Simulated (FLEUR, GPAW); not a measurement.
A GPAW input for a self-consistent single point of CdF2 (P1, 3 atoms in the cell) (DFT PBE, plane waves, GPAW PAW datasets PBE (gpaw-data 1.0.1)):

```python
from ase import Atoms
from ase.units import GPa
from gpaw import GPAW, PW, FermiDirac

atoms = Atoms(['Cd', 'F', 'F'],
              cell=[[0.000000, 2.695000, 2.695000],
                    [2.695000, 0.000000, 2.695000],
                    [2.695000, 2.695000, 0.000000]],
              scaled_positions=[[0.005757, 0.004885, -0.009600],
                                [0.245618, 0.251517, 0.243425],
                                [0.748625, 0.743599, 0.766176]],
              pbc=True)

calc = GPAW(mode=PW(900),
            xc='PBE',
            kpts=(7, 7, 7),
            occupations=FermiDirac(0.05),
            nbands=-6,
            convergence={'forces': 0.001, 'bands': -4},
            symmetry={'symmorphic': False, 'tolerance': 0.0005},
            maxiter=150)

atoms.calc = calc

energy = atoms.get_potential_energy()
print('Energy (eV):', round(energy, 6))
forces = atoms.get_forces()
print('Forces (eV/Ang):')
print(forces.round(5))
stress = atoms.get_stress()
print('Stress (GPa, Voigt):', (stress / GPa).round(4))
```

### Question
Translate this input to FLEUR.

### Answer
This is the input that was run; spellings and numerical settings could be chosen otherwise.

Input of the input generator:

```
CdF2
&input film=f /
0.0000000000 5.0928119059 5.0928119059
5.0928119059 0.0000000000 5.0928119059
5.0928119059 5.0928119059 -0.0000000000
1.0
1.0 1.0 1.0

3
48 0.0057570000 0.0048850000 -0.0096000000
9 0.2456180000 0.2515170000 0.2434250000
9 0.7486250000 0.7435990000 0.7661760000

&comp jspins=1 /
&kpt div1=7 div2=7 div3=7 /
&end /
```

```xml
<?xml version="1.0" encoding="UTF-8" standalone="no"?>
<fleurInput fleurInputVersion="0.39">
   <comment>
      CdF2                                                                                                
   </comment>
   <calculationSetup>
      <cutoffs Kmax="4.1" Gmax="16.4" GmaxXC="16.4" numbands="0"/>
      <scfLoop itmax="80" minDistance="0.00001" maxIterBroyd="99" imix="Anderson" alpha="0.05" precondParam="0.0" spinf="2.0"/>
      <coreElectrons ctail="T" frcor="F" kcrel="0" coretail_lmax="0"/>
      <xcFunctional name="pbe" relativisticCorrections="F"/>
      <magnetism jspins="1"/>
      <soc l_soc="F" theta="0.0" phi="0.0" spav="F"/>
      <expertModes spex="0" secvar="F"/>
      <geometryOptimization l_f="T" forcealpha="1.0" forcemix="BFGS" epsdisp="0.00001" epsforce="0.00001"/>
      <ldaU l_linMix="F" mixParam="0.05" spinf="1.0"/>
   </calculationSetup>
   <cell>
      <bzIntegration valenceElectrons="32.0" mode="hist" fermiSmearingEnergy="0.00183747">
         <kPointListSelection listName="default-1"/>
         <!-- k-points included here -->
         <xi:include xmlns:xi="http://www.w3.org/2001/XInclude" href="kpts.xml"> </xi:include>
      </bzIntegration>
      <!-- symmetry operations included here -->
      <xi:include xmlns:xi="http://www.w3.org/2001/XInclude" href="sym.xml"> </xi:include>
      <bulkLattice scale="1.0">
         <bravaisMatrix>
            <row-1>    0.0000000000000000     5.0928119058999997     5.0928119058999997</row-1>
            <row-2>    5.0928119058999997     0.0000000000000000     5.0928119058999997</row-2>
            <row-3>    5.0928119058999997     5.0928119058999997     0.0000000000000000</row-3>
         </bravaisMatrix>
      </bulkLattice>
   </cell>
   <atomSpecies>
      <species name="Cadmium (Cd)" element="Cd" atomicNumber="48">
         <mtSphere radius="2.63" gridPoints="909" logIncrement="0.014"/>
         <atomicCutoffs lmax="10" lnonsphr="8"/>
         <electronConfig flipSpins="F">
            <coreConfig>(1s1/2) (2s1/2) (2p1/2) (2p3/2) (3s1/2) (3p1/2) (3p3/2) (4s1/2) (3d3/2) (3d5/2)</coreConfig>
            <valenceConfig>(4p1/2) (4p3/2) (5s1/2) (4d3/2) (4d5/2)</valenceConfig>
         </electronConfig>
         <energyParameters s="5" p="5" d="4" f="4"/>
         <lo type="SCLO" l="1" n="4" eDeriv="0"/>
         <lo type="HELO" l="2" n="5" eDeriv="0"/>
      </species>
      <species name="Fluorine (F)" element="F" atomicNumber="9">
         <mtSphere radius="1.48" gridPoints="513" logIncrement="0.021"/>
         <atomicCutoffs lmax="6" lnonsphr="4"/>
         <electronConfig flipSpins="F">
            <coreConfig>(1s1/2)</coreConfig>
            <valenceConfig>(2s1/2) (2p1/2) (2p3/2)</valenceConfig>
            <stateOccupation state="(2p1/2)" spinUp="0.8333333333333" spinDown="0.8333333333333"/>
            <stateOccupation state="(2p3/2)" spinUp="1.6666666666667" spinDown="1.6666666666667"/>
         </electronConfig>
         <energyParameters s="2" p="2" d="3" f="4"/>
      </species>
   </atomSpecies>
   <atomGroups>
      <atomGroup species="Cadmium (Cd)">
         <relPos label="                   1">.0057570000 .0048850000 -.0096000000</relPos>
         <force calculate="T" relaxXYZ="TTT"/>
      </atomGroup>
      <atomGroup species="Fluorine (F)">
         <relPos label="                   2">.2456180000 .2515170000 .2434250000</relPos>
         <force calculate="T" relaxXYZ="TTT"/>
      </atomGroup>
      <atomGroup species="Fluorine (F)">
         <relPos label="                   3">-.2513750000 -.2564010000 -.2338240000</relPos>
         <force calculate="T" relaxXYZ="TTT"/>
      </atomGroup>
   </atomGroups>
   <output dos="F" band="F" slice="F">
      <checks vchk="F" cdinf="F"/>
      <bandDOS minEnergy="-.5*Htr" maxEnergy="0.5*Htr" sigma="0.015" storeEVData="T"/>
      <vacuumDOS vacdos="F" integ="F" star="F" nstars="0" locx1="0.0" locy1="0.0" locx2="0.0" locy2="0.0" nstm="0" tworkf="0.0"/>
      <unfoldingBand unfoldBand="F" supercellX="1" supercellY="1" supercellZ="1"/>
      <plotting iplot="0" polar="F">
         <plot TwoD="T" vec1="  1.0  0.0  0.0" vec2="  0.0  1.0  0.0" vec3="  0.0  0.0  1.0" zero="  0.0  0.0  0.0" file="plot"/>
      </plotting>
      <chargeDensitySlicing numkpt="0" minEigenval="0.0" maxEigenval="0.0" nnne="0" pallst="F"/>
      <specialOutput eonly="F"/>
      <magneticCircularDichroism mcd="F" energyLo="-10.0" energyUp="0.0"/>
   </output>
  <!-- We include the file relax.xml here to enable relaxations (see documentation) -->
  <xi:include xmlns:xi="http://www.w3.org/2001/XInclude" href="relax.xml"> <xi:fallback/> </xi:include>
</fleurInput>
```

Basis settings and potentials, where a program has them, do not carry over. This input uses DFT, PBE, all-electron FLAPW (FLEUR), scalar-relativistic valence.

The starting cell has typed, rounded lattice constants, without a prior relaxation at this level. For this run, on top of that: atoms moved at random.
